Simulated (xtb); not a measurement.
xtb 6.7.1, GFN2-xTB: Zr(Cl)2(Me)(OSiH3) ([CH3][Zr]([Cl])([Cl])[O][SiH3]), 12 atoms. The geometry is a generated start, not checked to be a minimum at this level.

```json
{
 "run_flags": "--grad",
 "method": "GFN2-xTB",
 "--acc": "1 (default)",
 "--etemp (K)": "300 (default)",
 "basis_functions": "54",
 "valence_electrons": "38"
}
```

```xyz
12

Zr     0.6639     0.0016     1.1034
Cl     2.2789     0.8038     2.5130
Cl    -0.5303    -1.4971     2.3443
C     -0.7297     1.6517     0.6168
H     -1.4229     1.8180     1.4640
H     -1.3412     1.4241    -0.2717
H     -0.2016     2.6023     0.4248
O      1.1954    -0.7679    -0.5327
Si     0.2342    -1.3836    -1.6733
H     -0.9715    -1.9546    -1.0103
H      0.9916    -2.4091    -2.3978
H     -0.1668    -0.2891    -2.5805
```

Charge 0 and multiplicity 1 are set for this test and not shown to be the ground state.

One run each on 1 thread. Values of broydamp tried: 0.02, 0.05, 0.1, 0.2, 0.4 (default), 0.6, 0.8, 1.

**Question.** Predict the course of the SCC iterations along this series.

**Answer.** Fewest SCC iterations, within one of each other: 0.4 (default) with 15, 0.6 with 15, 0.8 with 15. The count rises to 25 at 0.02. All converge to one solution.

| broydamp | SCC iterations | end |
|---|---|---|
| 0.02 | 25 | same solution |
| 0.05 | 24 | same solution |
| 0.1 | 20 | same solution |
| 0.2 | 18 | same solution |
| 0.4 (default) | 15 | same solution |
| 0.6 | 15 | same solution |
| 0.8 | 15 | same solution |
| 1 | 17 | same solution |
